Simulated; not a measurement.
## Effect of uniaxial strain ε_zz = −3.00 % on AgCl

The reference is AgCl in the rock salt structure (space group Fm-3m, No. 225; a = 5.447 Å). Axes: x, y, z lie along the cube axes.

Now apply this change: uniaxial strain ε_zz = −3.00 %, all other strain components held at zero, atoms relaxed at fixed cell.

All numbers come from PBEsol/PAW, spin-orbit coupling left out. k-mesh 10×10×10 (Γ-centred); smearing 0.05 eV (Fermi–Dirac).

The volume per atom shrinks by 0.61 Å³, from 20.21 Å³ to 19.60 Å³ and the shortest interatomic distance falls by 8.2 pm to 264.2 pm. The energy increases by 5.1 meV/atom and the pressure (mean of the normal stresses, compression positive) goes from zero to 1.98 GPa. The band gap shrinks by 0.09 eV to 0.63 eV and the gap character is indirect, N → Γ. The electron mass changes from 0.25 mₑ (at Γ) to 0.24 mₑ along z, 0.26 mₑ across (at Γ) and the valley order (the lowest conduction-band minima on the path, energy above the VBM, named in the base's zone) goes from Γ 0.72 eV; X along ⟨100⟩ 2.13 eV to Γ 0.63 eV; X along [001] 1.94 eV; X along [100] 1.99 eV. The stress (xx, yy, zz, yz, xz, xy; compression positive) amounts to (1.54, 1.54, 2.86, 0.00, 0.00, 0.00) GPa.

Cost of the whole job for the changed cell (relaxation, final SCF and bands): about 12 core-seconds (a rough figure).

Effective masses come from finite differences of ±0.01 Å⁻¹. No phonon test of stability was made. Labels are those of the standard path for the cell's own space group.
